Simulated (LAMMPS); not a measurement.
Size effects in liquid Zr at 2340 K and zero pressure.

Method: classical MD, pair style eam/fs, file Zr_mm.eam.fs (LAMMPS).

```csv
atoms,volume,first peak of g(r),D(Zr),viscosity,rough cost (core-seconds per simulated ps)
64,25.44 ± 0.01 Å³/atom,"2.86 Å, height 2.1",-,-,0.08
180,25.429 ± 0.004 Å³/atom,"3.06 Å, height 2.4",(8.7 ± 0.5) × 10^-5 cm²/s,1.54 ± 0.10 mPa s,0.20
4032,25.427 ± 0.002 Å³/atom,"3.03 Å, height 2.3",(1.05 ± 0.01) × 10^-4 cm²/s,1.7 ± 0.2 mPa s,4
16016,25.427 ± 0.002 Å³/atom,"3.02 Å, height 2.3",(1.076 ± 0.009) × 10^-4 cm²/s,1.6 ± 0.2 mPa s,22
```

Periodic images slow diffusion in small cells, by a term that falls as 1/L. The peak of g(r) at 64 atoms is read from few atoms and snapshots, so its shift to 2.86 Å may be noise and shouldn't be taken as a size effect. Costs are rough.

Errors of D are the spread over four groups of atoms in one short run; a floor of about 5 %, a picked value, is safer.

Uncertainties are statistical and leave out the potential's own error.
